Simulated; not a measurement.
**Effect of one layer a cell, next layer not shifted, start P-6m2 on MoTe2**

Base system: MoTe2 in the 2H-MoS2 type structure (space group P6_3/mmc, No. 194; a = 3.542 Å, c = 14.182 Å; layered, stacked along the Cartesian z axis).

One thing is altered: the layers are restacked (one layer a cell, next layer not shifted, start P-6m2; a/√3 is a third of the long diagonal of a hexagonal layer's cell, and shifts in brackets are in units of the in-plane vectors) and relaxed.

The values are results of r2SCAN+rVV10 (PAW; 500 eV plane waves; no spin-orbit coupling), not measurements. Settings: 11×11×5 k-points, 0.05 eV Fermi–Dirac smearing, for the changed cell.

```tsv
quantity	base	changed	shift
volume per atom	25.68 Å³	28.28 Å³	+2.60 Å³
shortest interatomic distance	2.721 Å	2.720 Å	-0.001 Å
energy relative to the base (σ→0)	0 meV/atom	+34 meV/atom	+34 meV/atom
band gap	0.87 eV	1.10 eV	+0.23 eV
gap character (in this cell's own zone, which can be folded)	–	indirect, H → K–Γ (40 % along)	–
```

Cost of the whole job for the changed cell (relaxation, final SCF and bands): around 6 core-minutes (rough).

With Te present, leaving out spin-orbit coupling can change the band edges. Whether these cells are dynamically stable was not tested. k-point labels follow each cell's own Brillouin zone.
